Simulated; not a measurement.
## HgSe: uniaxial strain ε_zz = +0.62 %

Take HgSe in the zinc blende structure (space group F-43m, No. 216; a = 6.1835 Å) as the base. Axes: x, y, z lie along the cube axes.

Now apply this change: the cell is stretched by 0.62 % along z with no lateral relaxation; the atoms relax in the strained cell.

Level of theory: r2SCAN (PAW, no SOC). Settings: 9×9×9 k-points, 0.05 eV Fermi–Dirac smearing.

The volume per atom rises by 0.183 Å³, from 29.55 Å³ to 29.74 Å³ and the space group goes from F-43m (No. 216) to I-4m2 (No. 119). The shortest interatomic distance grows by 0.55 pm (267.8 pm → 268.3 pm) and the energy stays essentially unchanged. The pressure (mean of the normal stresses, compression positive) goes from zero to -0.3 GPa and the band gap is still zero. The stress (xx, yy, zz, yz, xz, xy; compression positive) is (-0.3, -0.3, -0.4, 0.0, 0.0, 0.0) GPa (rough).

Final structure:

```xyz
2
Lattice="0.0000 3.0917 3.1109 3.0917 0.0000 3.1109 3.0917 3.0917 0.0000" Properties=species:S:1:pos:R:3 pbc="T T T"
Se     1.5459     1.5459     1.5555
Hg     0.0000     0.0000     0.0000
```

Without a gap, meshes like the base's 9×9×9 leave anisotropic stresses uncertain by several tenths of a GPa, and small strain energies with them. Spin-orbit coupling, missing from the scalar runs, can matter with Hg. Stability against distortions was not tested. The final runs are not spin-polarised. A zero or small gap of HgSe can be the functional's error rather than a property of the material.
